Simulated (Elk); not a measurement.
A working Elk input for NaF (Fm-3m, 2 atoms in the cell) (DFT, PBE, all-electron FP-LAPW, Elk's shipped species files, LAPW+lo basis):

```
tasks
  0

xctype
  20

rgkmax
  7.5

gmaxvr
  16.0

nxoapwlo
  1

rmtscf
  0.96

stype
  3

swidth
  0.000367493

avec
    0.0000000000    4.3197154997    4.3197154997
    4.3197154997    0.0000000000    4.3197154997
    4.3197154997    4.3197154997    0.0000000000

atoms
  2   : nspecies
  'Na.in'   : spfname
  1   : natoms; atposl, bfcmt below
  0.0000000000  0.0000000000  0.0000000000    0.0 0.0 0.0
  'F.in'   : spfname
  1   : natoms; atposl, bfcmt below
  0.5000000000  0.5000000000  0.5000000000    0.0 0.0 0.0

ngridk
  12 12 12
```

The run converged in 15 iterations: free energy E − TS -7143.1483 eV; pressure from finite strains at a fixed basis (rough; not comparable with other codes) 3.19 GPa; top of the valence band (on the code's own zero) -2.15 eV; gap on the k-point mesh 6.58 eV. Each of these slips is then made, one at a time:

(1)
```diff
-  20
+  100 263 267
```

(2)
```diff
-ngridk
+kpoints
```

### Question
How does each altered input end?

### Answer

(1) A functional that needs a library missing from this build. The program stopped before any SCF iteration, with the message: Error(libxcifc): libxc not or improperly installed.

(2) A keyword that the program does not know. The program stopped before any SCF iteration, with the message: Error(readinput): invalid block name : kpoints.

The starting cell comes from a database of computed structures (which also holds hypothetical and non-ambient phases and stackings), without a prior relaxation at this level. Values depend on the basis (sphere radii, cutoffs, local orbitals), which need not be converged.

Left out of this page: 1 run of the series stopped by limits of time or memory; 2 runs of the series outside the window shown, repeating another row's setting, or not comparable.
